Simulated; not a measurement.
Step 1 of the relaxation of Mn interstitial in silicon, charge 0: positions (Å) and forces (eV/Å). Method: PBE, PAW (plane waves to 420 eV). 2×2×2 shifted k-points, spin-polarised from a moment of 3 μB. The relaxation began from the geometry relaxed at the charge before, with small random moves. Other starts of this defect can end lower.

```
65
Lattice="10.9400 0.0000 0.0000 0.0000 10.9400 0.0000 0.0000 0.0000 10.9400" Properties=species:S:1:pos:R:3:forces:R:3 pbc="T T T"
Si     0.0039     0.0107     0.0055   -0.0101   -0.0800   -0.0751
Si    -0.0449     2.7610     2.7018   -0.0424   -0.0727   -0.1256
Si     1.3885     1.3491     1.3530    0.0376    0.2040    0.0370
Si     1.3742     4.0847     4.1203    0.1185    0.2594   -0.0921
Si     2.7494    -0.0736     2.6959    0.3402   -0.0813   -0.4266
Si     2.7411     2.7419    -0.0333   -0.0561    0.0464    0.4577
Si     4.0882     1.3904     4.0583   -0.1356   -0.0891    0.3845
Si     4.0893     4.1397     1.3507   -0.0474   -0.0706   -0.1013
Si     0.0138     0.0158     5.4983   -0.2671   -0.2767   -0.1815
Si    -0.0072     2.7476     8.2030    0.1947   -0.0422   -0.0729
Si     1.4004     1.3551     6.8800    0.0280    0.5626   -0.2476
Si     1.3764     4.1091     9.5653   -0.1016   -0.0042   -0.1135
Si     2.7571    -0.0035     8.2040    0.0739   -0.1367    0.0975
Si     2.7886     2.8200     5.5445   -0.2721   -0.4551   -0.1576
Si     4.1033     1.3825     9.5656    0.1042   -0.0944   -0.0926
Si     4.1611     4.1553     6.8626    0.0583    0.0937    0.0534
Si     0.0244     5.5014    -0.0280   -0.0328   -0.0969    0.0683
Si    -0.0035     8.2140     2.7210    0.1876    0.0844    0.0737
Si     1.3786     6.8411     1.3643   -0.1128    0.1617    0.0191
Si     1.4155     9.5470     4.1058   -0.4200    0.0716   -0.0664
Si     2.7291     5.4955     2.7408   -0.0841   -0.3848    0.0202
Si     2.7370     8.2046    -0.0087   -0.0317    0.0141   -0.0539
Si     4.0997     6.8474     4.0918    0.1665    0.0161    0.0653
Si     4.1593     9.5417     1.3129   -0.0952    0.2316    0.2020
Si     0.0076     5.4726     5.4646   -0.0199   -0.0883   -0.0064
Si     0.0144     8.2087     8.1975    0.0816    0.0874   -0.0136
Si     1.3753     6.8362     6.8271    0.0113    0.0433    0.0298
Si     1.3751     9.5884     9.5711   -0.0379   -0.0838    0.0147
Si     2.7386     5.4868     8.2111   -0.0093   -0.0560   -0.0935
Si     2.7542     8.2039     5.4732    0.0522   -0.0214    0.1455
Si     4.1108     6.8465     9.5643    0.0740    0.0520    0.0204
Si     4.1206     9.5760     6.8327   -0.0632    0.0267   -0.0295
Si     5.4952     0.0216    -0.0306   -0.0283   -0.0294    0.0662
Si     5.4491     2.7647     2.6995    0.1042   -0.0606    0.0932
Si     6.8412     1.3739     1.3687    0.0119    0.0637   -0.0298
Si     6.8467     4.0994     4.0912   -0.1063    0.0061   -0.0243
Si     8.2122    -0.0043     2.7231   -0.1971   -0.1449   -0.1291
Si     8.2088     2.7340    -0.0122   -0.0264   -0.0287   -0.0011
Si     9.5275     1.3556     4.0725    0.2936    0.2789    0.3241
Si     9.5499     4.1559     1.3114    0.2269   -0.1534    0.2266
Si     5.4706     0.0105     5.4669   -0.1734    0.1630   -0.2070
Si     5.4805     2.7365     8.2053    0.0961   -0.0141    0.0008
Si     6.8468     1.3729     6.8279   -0.0483    0.0909   -0.0138
Si     6.8471     4.1115     9.5661    0.0157   -0.0143   -0.0047
Si     8.2094     0.0151     8.1946    0.0921   -0.0226    0.0245
Si     8.2118     2.7516     5.4703    0.0622   -0.1067   -0.0537
Si     9.5849     1.3728     9.5650   -0.0776   -0.0119    0.0523
Si     9.5767     4.1174     6.8394   -0.0092    0.0043   -0.0800
Si     5.4841     5.4820    -0.0119   -0.0808    0.0161    0.0194
Si     5.4888     8.2069     2.7350   -0.0398   -0.0329   -0.0193
Si     6.8483     6.8513     1.3524   -0.0336   -0.0730    0.0723
Si     6.8388     9.5848     4.1003    0.0666   -0.0223    0.0004
Si     8.2000     5.4821     2.7322    0.0968    0.0361   -0.0111
Si     8.2090     8.2112    -0.0123    0.1165   -0.0023    0.0162
Si     9.5866     6.8459     4.0949   -0.0608   -0.0782   -0.0326
Si     9.5725     9.5753     1.3533    0.0108    0.0070   -0.0028
Si     5.5014     5.4974     5.4510   -0.0609   -0.0262   -0.0567
Si     5.4797     8.2182     8.1973    0.0321   -0.0896    0.0140
Si     6.8583     6.8510     6.8341   -0.0415    0.0662    0.0076
Si     6.8576     9.5743     9.5594   -0.0662    0.0714   -0.0542
Si     8.2153     5.4850     8.2017   -0.0206   -0.0927    0.0073
Si     8.2158     8.2092     5.4541    0.0280    0.1037    0.0121
Si     9.5831     6.8518     9.5567   -0.0365    0.0432    0.0294
Si     9.5738     9.5727     6.8424    0.0701    0.0403   -0.1112
Mn     1.4048     1.3702     4.0813    0.0943    0.1922    0.1256
```

The cell's energy here lies 0.12 eV above the relaxed end, reached after 5 steps.
